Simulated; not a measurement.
The parent structure is AlSb in the zinc blende structure (space group F-43m, No. 216; a = 6.157 Å).

Perturbation: a hydrostatic pressure of 7.5 GPa.

Levels (PAW): PBEsol (420 eV, no spin-orbit coupling); r2SCAN (500 eV, scalar-relativistic without spin-orbit coupling); HSE06 (420 eV, no SOC).

One geometry, relaxed with PBEsol, under each level:

Notes on the quantities. hole mass: degenerate bands, along [100].

```tsv
level	band gap	lowest conduction level above the VBM at special points	hole mass	pressure
PBEsol	0.93 eV	X 0.93 eV; K 1.52 eV; U 1.52 eV; L 1.60 eV	0.12, 0.32, 0.32 mₑ (at Γ)	7.49 GPa
r2SCAN	?	?	?	?
HSE06	1.56 eV	X 1.56 eV; K 2.17 eV; U 2.17 eV; Γ 3.30 eV	–	–
```

Question: Give the withheld r2SCAN results.

Answer: 
- r2SCAN, band gap: 1.31 eV
- r2SCAN, lowest conduction level above the VBM at special points: X 1.31 eV; K 1.90 eV; U 1.90 eV; L 2.08 eV
- r2SCAN, hole mass: 0.14, 0.31, 0.31 mₑ (at Γ)
- r2SCAN, pressure: 8.61 GPa

Single points use the geometry relaxed with PBEsol. Their cutoffs differ, which shifts pressures a little. HSE06 was sampled on its mesh, a few special points and the semilocal edge points, so its gap is an upper bound. With Sb present, leaving out spin-orbit coupling can change the band edges. Load acts through the strain it causes; cell and atoms are relaxed under it. Effective masses come from finite differences of ±0.01 Å⁻¹. Whether these cells are dynamically stable was not tested. Tetrahedral semiconductors of this kind turn to denser phases somewhere between about 1 and 50 GPa; those were not computed, so compressed cells here can lie past the real transition.
